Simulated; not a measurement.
The parent structure is GaSe in the beta-GaS type structure (space group P6_3/mmc, No. 194; layered, stacked along the Cartesian z axis).

```
GaSe
1.0
    3.75358     0.00000     0.00000
   -1.87679     3.25069     0.00000
    0.00000     0.00000    16.11790
Ga Se
4 4
Cartesian
  0.00000   2.16713   2.81373
  1.87679   1.08356  10.87268
  1.87679   1.08356  13.30417
  0.00000   2.16713   5.24522
  0.00000   2.16713   9.71429
  1.87679   1.08356   1.65534
  1.87679   1.08356   6.40362
  0.00000   2.16713  14.46257
```

Method: r2SCAN+rVV10, PAW, 500 eV (scalar-relativistic without spin-orbit coupling).

For the base:

| Property | Value |
|---|---|
| Gap character | direct at Γ |
| c/a ratio | 4.294 |
| Lattice parameter a | 7.093 bohr |

Modification: cell and atoms relaxed at a pressure of 15 GPa.

Q: How does this affect the gap character, c/a ratio and lattice parameter a?

A: The gap character becomes indirect, Γ → K (base: direct at Γ); the c/a ratio drops by 0.174 to 4.120; the lattice parameter a shrinks by 0.423 bohr, from 7.093 bohr to 6.670 bohr.

Load acts through the strain it causes; cell and atoms are relaxed under it. No phonon test of stability was made. Competing high-pressure phases were not computed.
